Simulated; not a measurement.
The parent structure is Ni2Si (space group P6_3/mmc, No. 194; a = 3.872 Å, c = 4.930 Å; non-magnetic).

The other end (x = 1) is Ni₂Ru (space group P6_3/mmc, No. 194; ferromagnetic; a hypothetical phase, not in the database extracts checked): 12.18 Å³/atom, gap zero; this end may not be an ambient phase.

Method: r2SCAN, PAW, cutoff 500 eV, no spin-orbit coupling, earlier PAW set.

For the base:

```
Property               Result
---------------  ------------
Magnetic state   non-magnetic
Volume per atom      10.67 Å³
```

Perturbation: Ru replaces 25.0 % of the Si, ordered in a cell of 12 atoms (starting symmetry P-6m2) and fully relaxed.

Tabulated Pauling electronegativity and covalent radius: Si 1.90, 1.11 Å; Ru 2.20, 1.46 Å.

Starting cell:

```
CELL_PARAMETERS angstrom
     -1.95846    -3.39216     0.00000
     -1.95846     3.39216     0.00000
      0.00000     0.00000    -9.97494
ATOMIC_POSITIONS crystal
  Si 0.33333 0.66667 0.87500
  Si 0.33333 0.66667 0.37500
  Si 0.66667 0.33333 0.62500
  Ru 0.66667 0.33333 0.12500
  Ni 0.66667 0.33333 0.87500
  Ni 0.66667 0.33333 0.37500
  Ni 0.33333 0.66667 0.62500
  Ni 0.33333 0.66667 0.12500
  Ni 0.00000 0.00000 0.75000
  Ni 0.00000 0.00000 0.25000
  Ni 0.00000 0.00000 0.00000
  Ni 0.00000 0.00000 0.50000
```

Q: Estimate the effect on the magnetic state and volume per atom.

A: The magnetic state becomes ferromagnetic (base: non-magnetic); the volume per atom grows by 0.40 Å³ (10.67 Å³ → 11.07 Å³).

The magnetic state is the one reached from the starting moments; the real material's order can differ, and small cells can't hold many antiferromagnetic ones. These are small ordered cells, not random alloys; other orderings at the same x differ. Stability against distortions was not tested. Starting moments died away, wholly or in part, for the base; another magnetic solution may exist. Spin-polarised in the final run: Ni8RuSi3 and Ni2Ru; the other runs are not.
